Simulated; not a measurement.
**Convergence study of the k-point mesh for Y (P-3m1, 2 atoms in the cell)**

```
CELL_PARAMETERS angstrom
      1.81953    -3.15151     0.00000
      1.81953     3.15151     0.00000
      0.00000     0.00000     5.71281
ATOMIC_POSITIONS crystal
  Y  0.33333 0.66667 0.25875
  Y  0.66667 0.33333 0.75000
```

Method of the run: PBE, PAW files (plane waves).

Base settings: basis.ecutwfc = 420 eV; kpoints.mp_grid.grid = 10 10 6; hamiltonian.xc = pbe; hamiltonian.pseudopotentials = {kind: paw} (the program's default PAW files); scf.occupations.method = gaussian; scf.occupations.width = 0.1 eV.

The second cell is the first with its lattice scaled by 0.98.

Only quantities that move along the ladder and can be compared are tabulated.

The count of work is k-points × plane waves × bands × iterations; it is no time. 

The starting cell has typed, rounded lattice constants, without a prior relaxation at this level. Its lattice was rescaled by up to half a per cent. One atom was moved a little off its site on purpose. The program's pressure includes its estimate of the finite-basis (Pulay) stress.

Steps (kpoints.mp_grid.grid): 2 2 1; 2 2 2; 3 3 2; 4 4 2; 4 4 3; 5 5 3; 6 6 3; 6 6 4; 7 7 4; 8 8 5; 9 9 5; 10 10 6; 11 11 6; 12 12 7; 14 14 8; 15 15 8; 17 17 9; 18 18 10; 20 20 11; 23 23 13; 25 25 14; 28 28 16; 31 31 17; 34 34 19.

### Question
What is the coarsest kpoints.mp_grid.grid that holds the free energy within 2 meV/atom of the last step, with all finer ones?

### Answer
9 9 5, at 0.025 of the last step's count of work; the step before is off by 4.7 meV/atom.

### Question
What is the coarsest kpoints.mp_grid.grid that holds the energy of the compressed cell less the first within 0.2 meV/atom of the last step, with all finer ones?

### Answer
17 17 9, at 0.13 of the last step's count of work; the step before is off by 0.26 meV/atom.

### Question
What is the coarsest kpoints.mp_grid.grid that holds the forces within 0.02 eV/Å of the last step, with all finer ones?

### Answer
5 5 3, at 0.0060 of the last step's count of work; the step before is off by 0.024 eV/Å.

| kpoints.mp_grid.grid | free energy less the last step's (meV/atom) | energy of the compressed cell less the first (meV/atom) | pressure (GPa) | largest difference of a force vector from the last step's (eV/Å) | count of work / last |
|---|---|---|---|---|---|
| 2 2 1 | -616.05 | -91.72 | -8.28 | 0.043 | 0.0012 |
| 2 2 2 | -469.70 | -51.60 | -4.94 | 0.068 | 0.0030 |
| 3 3 2 | 48.23 | 7.67 | -0.53 | 0.017 | 0.0035 |
| 4 4 2 | 24.00 | 30.27 | 1.10 | 0.053 | 0.0040 |
| 4 4 3 | 26.37 | 15.68 | 0.25 | 0.024 | 0.0045 |
| 5 5 3 | 22.06 | 18.19 | 0.26 | 0.010 | 0.0060 |
| 6 6 3 | -7.42 | 12.39 | -0.21 | 0.012 | 0.0085 |
| 6 6 4 | -6.70 | 19.47 | 0.27 | 0.007 | 0.012 |
| 7 7 4 | -4.10 | 19.44 | 0.26 | 0.005 | 0.014 |
| 8 8 5 | 4.74 | 17.96 | 0.20 | 0.007 | 0.020 |
| 9 9 5 | 0.53 | 17.40 | 0.16 | 0.006 | 0.025 |
| 10 10 6 | -1.31 | 17.23 | 0.11 | 0.005 | 0.036 |
| 11 11 6 | -1.32 | 16.97 | 0.11 | 0.001 | 0.042 |
| 12 12 7 | 0.76 | 18.33 | 0.21 | 0.003 | 0.056 |
| 14 14 8 | -0.56 | 17.31 | 0.14 | 0.001 | 0.084 |
| 15 15 8 | -0.25 | 17.41 | 0.14 | 0.001 | 0.096 |
| 17 17 9 | 0.13 | 17.84 | 0.17 | 0.000 | 0.13 |
| 18 18 10 | 0.08 | 17.65 | 0.16 | 0.000 | 0.16 |
| 20 20 11 | -0.04 | 17.69 | 0.16 | 0.000 | 0.21 |
| 23 23 13 | 0.00 | 17.68 | 0.16 | 0.000 | 0.33 |
| 25 25 14 | 0.01 | 17.68 | 0.16 | 0.000 | 0.42 |
| 28 28 16 | 0.00 | 17.68 | 0.16 | 0.000 | 0.59 |
| 31 31 17 | 0.00 | 17.67 | 0.16 | 0.000 | 0.75 |
| 34 34 19 | 0.00 | 17.67 | 0.16 | 0.000 | 1.0 |

The energy difference between the two cells stays within 1 meV/atom of the last step's from 8 8 5 on, the total only from 12 12 7 on: much of the error is common to both cells and cancels.

Two neighbours can agree and both be off: 6 6 3 and 6 6 4 differ by 0.72 meV/atom in the free energy, yet lie about 6.7 meV/atom from the last step.

Keys are those of the program.
